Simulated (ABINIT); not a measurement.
# Worked example: self-consistent single point of MgSn₅ (R32, 6 atoms in the cell) in ABINIT

Method of the run: PBEsol, norm-conserving pseudopotentials (PseudoDojo nc-sr-04 PBEsol standard) (plane waves; ABINIT).

The input file:

```
# MgSn5, PseudoDojo nc-sr-04 PBEsol standard
pp_dirpath "./"
pseudos "Mg.upf, Sn.upf"
acell 3*1.0 Angstrom
rprim
         2.8426472794    1.6412029368    5.5620210694
        -2.8426472794    1.6412029368    5.5620210694
         0.0000000000   -3.2824065792    5.5620208612
natom 6
ntypat 2
znucl 12 50
typat 1 2 2 2 2 2
xcart
         0.0000000000   -0.0000006667   15.7660445841
         1.7246995663    3.1014240655   10.5106965206
        -3.5482621967   -0.0570790611   10.5106963870
         1.8235626304   -3.0443463377   10.5106962607
         0.0000000000   -0.0000002219    5.2465927846
         0.0000000000   -0.0000011115   26.2854963836
ecut 42
occopt 3
tsmear 0.1 eV
nband 51
kptopt 1
ngkpt 4 4 4
nshiftk 1
shiftk 0 0 0
nstep 60
toldfe 1.0e-09
prtwf 0
prtden 0
prtvol 1
enunit 1
```

Log, with long lists cut:

```
 Symmetries : space group R3 2 (#155); Bravais hR (rhombohedral)

 -outvars: echo values of preprocessed input variables --------
            acell      1.8897261329E+00  1.8897261329E+00  1.8897261329E+00 Bohr
             ecut      4.20000000E+01 Hartree
           enunit           1
              ixc     -116133
         kptrlatt        4    0    0      0    4    0      0    0    4
          kptrlen      4.29745988E+01
            natom           6
            nband          51
            ngfft          72      72      72
             nkpt          13
            nstep          60
             nsym           6
           ntypat           2
           occopt           3
            rprim      2.8426472794E+00  1.6412029368E+00  5.5620210694E+00
                      -2.8426472794E+00  1.6412029368E+00  5.5620210694E+00
                       0.0000000000E+00 -3.2824065792E+00  5.5620208612E+00
          spgroup         155
           toldfe      1.00000000E-09 Hartree
           tsmear      3.67493254E-03 Hartree
            typat      1  2  2  2  2  2
             xred      4.9999999781E-01  4.9999999781E-01  4.9999999781E-01
                       6.6053199711E-01  3.3946799851E-01 -2.1857872364E-09
                      -2.1865325754E-09  6.6053199711E-01  3.3946799851E-01
                       3.3946799851E-01 -2.1865325754E-09  6.6053199712E-01
                       1.6638899927E-01  1.6638899927E-01  1.6638899927E-01
                       8.3361099635E-01  8.3361099635E-01  8.3361099636E-01
            znucl       12.00000   50.00000

== DATASET  1 ==================================================================

 Real(R)+Recip(G) space primitive vectors, cartesian coordinates (Bohr,Bohr^-1):
 R(1)=  5.3718249  3.1014241 10.5106966  G(1)=  0.0930782  0.0537387  0.0317137
 R(2)= -5.3718249  3.1014241 10.5106966  G(2)= -0.0930782  0.0537387  0.0317137
 R(3)=  0.0000000 -6.2028495 10.5106962  G(3)=  0.0000000 -0.1074775  0.0317137
 Unit cell volume ucvol=  1.0506687E+03 bohr^3
 Angles (23,13,12)=  5.22270043E+01  5.22270043E+01  5.22270043E+01 degrees

 getcut: wavevector=  0.0000  0.0000  0.0000  ngfft=  72  72  72
         ecut(hartree)=     42.000   => boxcut(ratio)=   2.02220

12 -116133 1 -1 1510                          pspcod,pspxc,lmax,lloc,mmax
     nproj     2     2     0     0

12 -116133 3 -1 1630                          pspcod,pspxc,lmax,lloc,mmax
     nproj     2     2     2     2

   2.27288291E+04                                ecore*ucvol(ha*bohr**3)

_setup2: Arith. and geom. avg. npw (full set) are   13661.391   13661.386

--- !BeginCycle
solver: {iscf: 7, nstep: 60, nline: 4, wfoptalg: 0, }
tolerances: {toldfe: 1.00E-09, }
...

     iter   Etot(hartree)      deltaE(h)  residm     vres2
 ETOT  1  -450.55866392796    -4.506E+02 6.092E-01 2.782E+01
 ETOT  2  -452.60833554078    -2.050E+00 3.031E-02 6.646E+01
 ETOT  3  -452.61118189716    -2.846E-03 7.758E-03 1.926E+01
 ETOT  4  -452.61205743492    -8.755E-04 1.216E-03 2.660E-01
 ETOT  5  -452.61208261785    -2.518E-05 7.422E-04 5.359E-02
 ETOT  6  -452.61209000164    -7.384E-06 9.754E-04 8.083E-04
 ETOT  7  -452.61209011441    -1.128E-07 4.850E-04 1.503E-05
 ETOT  8  -452.61209011513    -7.173E-10 4.957E-04 4.361E-06
 ETOT  9  -452.61209011562    -4.887E-10 1.895E-04 3.759E-07

 At SCF step    9, etot is converged :
  for the second time, diff in etot=  4.887E-10 < toldfe=  1.000E-09

 Cartesian components of stress tensor (hartree/bohr^3)
  sigma(1 1)=  9.29369179E-05  sigma(3 2)=  4.61804900E-12
  sigma(2 2)=  9.29369172E-05  sigma(3 1)=  0.00000000E+00
  sigma(3 3)= -1.59124328E-05  sigma(2 1)=  0.00000000E+00

 ----iterations are completed or convergence reached----

 reduced coordinates (array xred) for    6 atoms
       0.499999997813      0.499999997813      0.499999997814
       0.660531997115      0.339467998512     -0.000000002186
      -0.000000002187      0.660531997115      0.339467998513
       0.339467998512     -0.000000002187      0.660531997115
       0.166388999272      0.166388999272      0.166388999273
       0.833610996355      0.833610996355      0.833610996356
 cartesian forces (eV/Angstrom) at end:
    1      0.00000000000000    -0.00000000000000    -0.00000000000000
    2      0.08703551445959     0.00000000000000     0.00000000000000
    3     -0.04351775722980     0.07537496655221     0.00000000318737
    4     -0.04351775722980    -0.07537496655221    -0.00000000318737
    5     -0.00000000000000    -0.00000000199874     0.04726706721335
    6     -0.00000000000000     0.00000000199874    -0.04726706721335
 frms,max,avg= 3.8868649E-02 8.7035514E-02   0.000E+00  0.000E+00  0.000E+00 e/A
 length scales=  1.889726132886  1.889726132886  1.889726132886 bohr
              =  1.000000000000  1.000000000000  1.000000000000 angstroms
 Fermi (or HOMO) energy (eV) =   3.25766   Average Vxc (eV)= -10.55326
 Eigenvalues (   eV  ) for nkpt=  13  k points:
 kpt#   1, nband= 51, wtk=  0.01563, kpt=  0.0000  0.0000  0.0000 (reduced coord)
 -72.98130  -39.93362  -39.92720  -39.92720  -18.36193  -18.36193  -18.35925  -18.31995
 -18.31862  -18.30848  -18.30848  -18.28648  -18.28138  -18.28138  -18.27432  -18.26377
 -18.26377  -18.23973  -18.23973  -18.17902  -18.17902  -18.17590  -18.13951  -18.13951
 -18.12037  -18.12037  -18.10073  -18.10073  -18.08511   -7.81312   -3.72198   -1.97984
  -1.97984   -1.92948   -1.34406    0.45680    0.61003    0.61003    1.00884    1.27144
   1.27144    2.72410    2.72410    3.24562    7.39464    7.39464    7.48558    8.28101
   9.92720    9.92871   10.22729
 prteigrs : prtvol=0 or 1, do not print more k-points.

--- !EnergyTerms
comment             : Components of total free energy in Hartree
kinetic             :  2.68208859347697E+02
hartree             :  1.04455511611049E+02
xc                  : -1.17007666444537E+02
Ewald energy        : -2.76873218000286E+02
psp_core            :  2.16327264731915E+01
local_psp           : -2.39767796293457E+02
non_local_psp       : -2.13257525143947E+02
internal            : -4.52609108450288E+02
'-kT*entropy'       : -2.98166532805411E-03
total_energy        : -4.52612090115616E+02
total_energy_eV     : -1.23162013238129E+04
band_energy         : -4.87317792410441E+01
...

-Cartesian components of stress tensor (GPa)         [Pressure= -1.6668E+00 GPa]
- sigma(1 1)=  2.73429806E+00  sigma(3 2)=  1.35867669E-07
- sigma(2 2)=  2.73429804E+00  sigma(3 1)=  0.00000000E+00
- sigma(3 3)= -4.68159856E-01  sigma(2 1)=  0.00000000E+00

 Calculation completed.
```

The run converged in 9 iterations.

The starting cell comes from a database of computed structures (which also holds hypothetical and non-ambient phases and stackings), without a prior relaxation at this level. Its lattice was rescaled by a random factor within 2.5 % of one.

Cost on one core of a shared machine: roughly 5 min.
